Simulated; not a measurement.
Start of a relaxation of CdI2 (1T monolayer start, 27-atom cell) (held in this type by symmetry, stable or not):

```yaml
crystal:
  lattice:
    - [12.99000, 0.00000, 0.00000]
    - [-6.49500, 11.24967, 0.00000]
    - [0.00000, 0.00000, 20.00000]
  atoms:
    - { symbol: Cd, position: [0.00000, 0.00000, 0.50000] }
    - { symbol: Cd, position: [0.00000, 0.33333, 0.50000] }
    - { symbol: Cd, position: [0.00000, 0.66667, 0.50000] }
    - { symbol: Cd, position: [0.33333, 0.00000, 0.50000] }
    - { symbol: Cd, position: [0.33333, 0.33333, 0.50000] }
    - { symbol: Cd, position: [0.33333, 0.66667, 0.50000] }
    - { symbol: Cd, position: [0.66667, 0.00000, 0.50000] }
    - { symbol: Cd, position: [0.66667, 0.33333, 0.50000] }
    - { symbol: Cd, position: [0.66667, 0.66667, 0.50000] }
    - { symbol: I, position: [0.11111, 0.22222, 0.59350] }
    - { symbol: I, position: [0.11111, 0.55556, 0.59350] }
    - { symbol: I, position: [0.11111, 0.88889, 0.59350] }
    - { symbol: I, position: [0.44444, 0.22222, 0.59350] }
    - { symbol: I, position: [0.44444, 0.55556, 0.59350] }
    - { symbol: I, position: [0.44444, 0.88889, 0.59350] }
    - { symbol: I, position: [0.77778, 0.22222, 0.59350] }
    - { symbol: I, position: [0.77778, 0.55556, 0.59350] }
    - { symbol: I, position: [0.77778, 0.88889, 0.59350] }
    - { symbol: I, position: [0.22222, 0.11111, 0.40650] }
    - { symbol: I, position: [0.22222, 0.44444, 0.40650] }
    - { symbol: I, position: [0.22222, 0.77778, 0.40650] }
    - { symbol: I, position: [0.55556, 0.11111, 0.40650] }
    - { symbol: I, position: [0.55556, 0.44444, 0.40650] }
    - { symbol: I, position: [0.55556, 0.77778, 0.40650] }
    - { symbol: I, position: [0.88889, 0.11111, 0.40650] }
    - { symbol: I, position: [0.88889, 0.44444, 0.40650] }
    - { symbol: I, position: [0.88889, 0.77778, 0.40650] }
```

These are PBE (plane waves to 420 eV, PAW) values and carry that method's errors. Scalar-relativistic, without spin–orbit coupling. Its k-point mesh 3×3×1, Fermi–Dirac width 0.01 eV.

Held fixed: cell quantities c, alpha, beta; free forces relaxed under 0.03 eV/Å.

Task: What does it relax into, and how much energy is released?

Result: The energy falls by 0.847 eV, and the end has space group P-3m1, which the start had and the run cannot lower.

```yaml
crystal:
  lattice:
    - [13.02655, 0.00000, 0.00000]
    - [-6.51328, 11.28132, 0.00000]
    - [0.00000, 0.00000, 20.00000]
  atoms:
    - { symbol: Cd, position: [0.00000, 0.00000, 0.50000] }
    - { symbol: Cd, position: [0.00000, 0.33333, 0.50000] }
    - { symbol: Cd, position: [0.00000, 0.66667, 0.50000] }
    - { symbol: Cd, position: [0.33333, 0.00000, 0.50000] }
    - { symbol: Cd, position: [0.33333, 0.33333, 0.50000] }
    - { symbol: Cd, position: [0.33333, 0.66667, 0.50000] }
    - { symbol: Cd, position: [0.66667, 0.00000, 0.50000] }
    - { symbol: Cd, position: [0.66667, 0.33333, 0.50000] }
    - { symbol: Cd, position: [0.66667, 0.66667, 0.50000] }
    - { symbol: I, position: [0.11111, 0.22222, 0.58584] }
    - { symbol: I, position: [0.11111, 0.55556, 0.58584] }
    - { symbol: I, position: [0.11111, 0.88889, 0.58584] }
    - { symbol: I, position: [0.44444, 0.22222, 0.58584] }
    - { symbol: I, position: [0.44444, 0.55556, 0.58584] }
    - { symbol: I, position: [0.44444, 0.88889, 0.58584] }
    - { symbol: I, position: [0.77778, 0.22222, 0.58584] }
    - { symbol: I, position: [0.77778, 0.55556, 0.58584] }
    - { symbol: I, position: [0.77778, 0.88889, 0.58584] }
    - { symbol: I, position: [0.22222, 0.11111, 0.41416] }
    - { symbol: I, position: [0.22222, 0.44444, 0.41416] }
    - { symbol: I, position: [0.22222, 0.77778, 0.41416] }
    - { symbol: I, position: [0.55556, 0.11111, 0.41416] }
    - { symbol: I, position: [0.55556, 0.44444, 0.41416] }
    - { symbol: I, position: [0.55556, 0.77778, 0.41416] }
    - { symbol: I, position: [0.88889, 0.11111, 0.41416] }
    - { symbol: I, position: [0.88889, 0.44444, 0.41416] }
    - { symbol: I, position: [0.88889, 0.77778, 0.41416] }
```
